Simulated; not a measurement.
# TeO2 (Pbca, No. 61; start mp-2125; cell taken from a computed entry)

Computed with PBE-D3(BJ) (plane waves, PAW).

Settings: plane-wave cutoff 500 eV, 8×8×4 k mesh (along the axes of the cell as run), Fermi–Dirac smearing 0.05 eV, scalar-relativistic PAW data made under PBE.

Cell (relaxed at this level):

```yaml
crystal:
  lattice:
    - [5.44795, 0.00000, 0.00000]
    - [0.00000, 5.71115, 0.00000]
    - [0.00000, 0.00000, 11.83775]
  atoms:
    - { symbol: Te, position: [0.52230, 0.12714, 0.37974] }
    - { symbol: Te, position: [0.47770, 0.87286, 0.62026] }
    - { symbol: Te, position: [0.97770, 0.87286, 0.87974] }
    - { symbol: Te, position: [0.02230, 0.12714, 0.12026] }
    - { symbol: Te, position: [0.02230, 0.37286, 0.62026] }
    - { symbol: Te, position: [0.97770, 0.62714, 0.37974] }
    - { symbol: Te, position: [0.47770, 0.62714, 0.12026] }
    - { symbol: Te, position: [0.52230, 0.37286, 0.87974] }
    - { symbol: O, position: [0.71771, 0.42162, 0.32613] }
    - { symbol: O, position: [0.28229, 0.57838, 0.67387] }
    - { symbol: O, position: [0.78229, 0.57838, 0.82613] }
    - { symbol: O, position: [0.21771, 0.42162, 0.17387] }
    - { symbol: O, position: [0.21771, 0.07838, 0.67387] }
    - { symbol: O, position: [0.78229, 0.92162, 0.32613] }
    - { symbol: O, position: [0.28229, 0.92162, 0.17387] }
    - { symbol: O, position: [0.71771, 0.07838, 0.82613] }
    - { symbol: O, position: [0.35446, 0.66467, 0.96835] }
    - { symbol: O, position: [0.64554, 0.33533, 0.03165] }
    - { symbol: O, position: [0.14554, 0.33533, 0.46835] }
    - { symbol: O, position: [0.85446, 0.66467, 0.53165] }
    - { symbol: O, position: [0.85446, 0.83533, 0.03165] }
    - { symbol: O, position: [0.14554, 0.16467, 0.96835] }
    - { symbol: O, position: [0.64554, 0.16467, 0.53165] }
    - { symbol: O, position: [0.35446, 0.83533, 0.46835] }
```

* **band gap**: 2.12 eV (on the SCF k mesh)

Note: the relaxation could not lower the start's symmetry, so the cell can be a saddle point above a distorted one.

Spin–orbit coupling is not included.

A start named mp-… is a Materials Project structure, which need not be a measured phase.

The program is a first-principles code.
